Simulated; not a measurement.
Step 8 of a relaxation of a melt-quenched model of amorphous Si24O48H2. It is a model cell: composition and starting density were chosen by hand, and all elements were melted together.

```xyz
74
Lattice="10.7282 0.3380 -0.3292 0.3380 10.0847 0.0408 -0.3292 0.0408 11.0046" Properties=species:S:1:pos:R:3 pbc="T T T"
Si     1.1149     3.8376     2.9100
Si     3.5025     9.8109    10.7297
Si     9.5880    10.1213     7.8360
Si     6.3144     6.5337     2.9490
Si     1.6701     1.2277     1.4734
Si     8.3758     1.2082     4.9355
Si     4.4623     4.2650     8.2419
Si     9.9089     1.1857    -0.4066
Si     1.5689     6.3689    10.1132
Si     1.3928     4.1839     8.0395
Si     8.1056     6.1791     0.2769
Si    10.2616     8.1728     0.3777
Si     3.6330     7.1451     1.4661
Si     6.9495     8.8500     7.7735
Si     9.1299     3.5312     1.2822
Si     3.4436    10.0558     6.0569
Si     1.8738     8.7127     8.3209
Si     1.0935     6.8595     3.0914
Si     0.5453    -0.2713     4.2033
Si     4.6988     1.1372     8.3629
Si     0.2068     4.9481     5.2640
Si     5.8489     6.1062     8.8523
Si     8.0076     4.1684     4.0289
Si     6.3521     9.1454     4.8639
O      5.7576     5.0761     7.5215
O      8.8831     2.2454     0.3082
O      1.1531     4.9027     9.5113
O      6.9492     5.7295     9.9792
O      2.0625     7.1604     8.7724
O      6.7831     5.2976     3.9591
O      6.9414     8.4184     6.2049
O      2.2730     9.5755     9.6773
O      4.9293     2.7414     8.6446
O      8.0620     3.5895     2.4865
O     10.5275     7.7583     1.9327
O      1.8736     0.4958     5.0994
O      2.2799     2.7955     2.1513
O      2.8800     8.8503     7.0459
O      7.0463     0.3024     4.4480
O      6.0282     7.7050     8.5340
O      4.7842     9.6097     5.1643
O      2.4890     7.5926     2.5819
O      9.7743     1.0191     4.1121
O      1.3589     5.3254     2.3890
O      0.9147     2.6318     8.1902
O      0.3347     9.1086     7.9415
O      4.2265     8.4285     0.5930
O      4.4422     5.4246     9.4590
O      0.3495     7.2701    10.7288
O      0.6914     6.3984     4.6310
O      9.3738     4.9749     4.5102
O      2.9779     4.2529     7.5708
O      1.0054     0.4691     2.6736
O      2.9733     6.1624     0.3333
O      3.0909     0.7702     0.8575
O      7.2696     6.4956     1.6279
O      4.7886     6.3668     2.3353
O      6.3798     8.0002     3.6804
O      8.8356     7.5741    -0.1038
O      8.5203     8.9264     8.2487
O      0.6981     1.4658     0.1815
O      0.4886     4.8904     6.8577
O      9.1712     4.9636     0.5167
O      1.1476     3.7773     4.5243
O     10.1455     9.7894     0.2708
O      8.6912     0.8077     6.4939
O     10.6104     3.3775     1.9510
O      7.8388     2.8044     4.9249
O      4.3318     0.4285     9.8088
O      3.6246     1.0799     7.1348
O      6.3669    10.3719     7.9666
O      9.3312     1.1572     9.0009
H      0.7496     2.3053     9.0917
H      3.2455     2.9979     2.0482
```

The numbers are results of PBE, scalar-relativistic without spin-orbit coupling (plane waves to 420 eV, PAW), not measurements. Sampling: the zone centre alone; Fermi-Dirac width 0.02 eV; no spin polarisation.

Task: Give the forces on the atoms.

Result: 
| atom | Fx | Fy | Fz |
|---|---|---|---|
| Si1 | 0.12 | 0.15 | -0.05 |
| Si2 | -0.01 | -0.03 | 0.01 |
| Si3 | 0.03 | 0.01 | 0.01 |
| Si4 | 0.04 | 0.11 | -0.07 |
| Si5 | -0.06 | 0.05 | 0.02 |
| Si6 | -0.04 | 0.02 | 0.04 |
| Si7 | -0.03 | 0.03 | 0.06 |
| Si8 | -0.01 | 0.01 | -0.03 |
| Si9 | -0.04 | 0.06 | 0.06 |
| Si10 | -0.06 | -0.06 | 0.00 |
| Si11 | -0.01 | 0.12 | -0.05 |
| Si12 | -0.06 | 0.00 | -0.04 |
| Si13 | -0.10 | 0.02 | 0.07 |
| Si14 | 0.12 | -0.03 | -0.03 |
| Si15 | 0.08 | 0.05 | -0.01 |
| Si16 | -0.02 | 0.00 | 0.00 |
| Si17 | 0.01 | -0.01 | -0.02 |
| Si18 | -0.05 | 0.30 | 0.17 |
| Si19 | 0.01 | 0.20 | -0.09 |
| Si20 | 0.01 | -0.01 | 0.02 |
| Si21 | 0.02 | 0.03 | -0.01 |
| Si22 | -0.01 | 0.02 | 0.06 |
| Si23 | 0.05 | 0.00 | 0.00 |
| Si24 | 0.04 | 0.04 | -0.01 |
| O25 | -0.05 | 0.01 | 0.06 |
| O26 | -0.06 | 0.06 | 0.02 |
| O27 | 0.05 | -0.02 | -0.01 |
| O28 | 0.04 | 0.04 | 0.00 |
| O29 | -0.02 | -0.02 | 0.08 |
| O30 | -0.03 | -0.03 | -0.01 |
| O31 | -0.15 | 0.05 | -0.02 |
| O32 | 0.02 | 0.01 | -0.02 |
| O33 | -0.01 | 0.01 | -0.03 |
| O34 | -0.07 | 0.01 | -0.03 |
| O35 | -0.03 | -0.01 | -0.11 |
| O36 | -0.01 | -0.11 | 0.00 |
| O37 | 0.74 | 0.06 | -0.08 |
| O38 | 0.01 | 0.02 | 0.02 |
| O39 | 0.03 | -0.04 | 0.02 |
| O40 | 0.08 | -0.07 | 0.05 |
| O41 | 0.03 | 0.00 | -0.01 |
| O42 | 0.17 | -0.05 | -0.13 |
| O43 | 0.04 | -0.15 | -0.01 |
| O44 | -0.05 | -0.11 | -0.01 |
| O45 | 0.06 | 0.06 | 0.08 |
| O46 | -0.01 | 0.05 | 0.00 |
| O47 | 0.03 | 0.03 | 0.01 |
| O48 | 0.08 | -0.04 | -0.07 |
| O49 | -0.04 | -0.06 | -0.03 |
| O50 | -0.08 | -0.12 | 0.07 |
| O51 | -0.02 | -0.01 | 0.03 |
| O52 | -0.01 | -0.03 | -0.03 |
| O53 | 0.00 | -0.10 | 0.09 |
| O54 | 0.01 | 0.02 | -0.09 |
| O55 | 0.00 | -0.04 | 0.01 |
| O56 | -0.07 | -0.14 | 0.08 |
| O57 | 0.06 | -0.02 | -0.05 |
| O58 | 0.01 | -0.05 | 0.05 |
| O59 | 0.06 | -0.13 | 0.07 |
| O60 | -0.02 | 0.07 | -0.01 |
| O61 | 0.02 | 0.02 | -0.01 |
| O62 | 0.03 | -0.02 | 0.01 |
| O63 | -0.08 | -0.05 | -0.05 |
| O64 | -0.04 | 0.00 | -0.02 |
| O65 | 0.08 | -0.01 | 0.04 |
| O66 | -0.01 | 0.03 | 0.00 |
| O67 | -0.05 | -0.03 | 0.01 |
| O68 | 0.07 | -0.01 | -0.05 |
| O69 | -0.01 | 0.02 | -0.02 |
| O70 | 0.05 | 0.02 | 0.00 |
| O71 | -0.14 | -0.03 | 0.01 |
| O72 | -0.01 | -0.09 | 0.00 |
| H73 | -0.01 | 0.04 | -0.09 |
| H74 | -0.72 | -0.11 | 0.07 |
(forces in eV/Å)
